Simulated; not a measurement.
## Response to strain in Nb

The reference is Nb in the bcc (W type) structure (space group Im-3m, No. 229; relaxed with 0.1 eV smearing).

```
CELL_PARAMETERS angstrom
     -1.63646     1.63646     1.63646
      1.63646    -1.63646     1.63646
      1.63646     1.63646    -1.63646
ATOMIC_POSITIONS crystal
  Nb 0.00000 0.00000 0.00000
```

Cartesian axes are those of the cell as printed.

Strains are applied to the cell and any free atomic positions relax.

Level of theory: DFT with PBEsol, PAW potentials and a 420 eV plane-wave cutoff, spin-orbit coupling left out.

Notes on the quantities. energy relative to the base: free energy F; pressure: mean of the normal stresses, compression positive.

| variant | energy relative to the base | pressure | shortest interatomic distance |
|---|---|---|---|
| base | 0 meV/atom | 0.0 GPa | 2.834 Å |
| tensor shear ε_xy = +1.14 % | +0.4 meV/atom | 0.0 GPa | 2.813 Å |
| tensor shear ε_xy = +0.29 % | 0.0 meV/atom | 0.0 GPa | 2.829 Å |
| tensor shear ε_xy = +2.00 % | +1.2 meV/atom | 0.1 GPa | 2.797 Å |
| tensor shear ε_xy = +0.86 % | +0.2 meV/atom | 0.0 GPa | 2.818 Å |
| tensor shear ε_xy = +0.57 % | +0.1 meV/atom | 0.0 GPa | 2.824 Å |
| tensor shear ε_xy = +1.71 % | +0.9 meV/atom | 0.1 GPa | 2.802 Å |
| tensor shear ε_xy = +1.43 % | +0.6 meV/atom | 0.0 GPa | 2.807 Å |

Whether these cells are dynamically stable was not tested. The final runs are not spin-polarised.
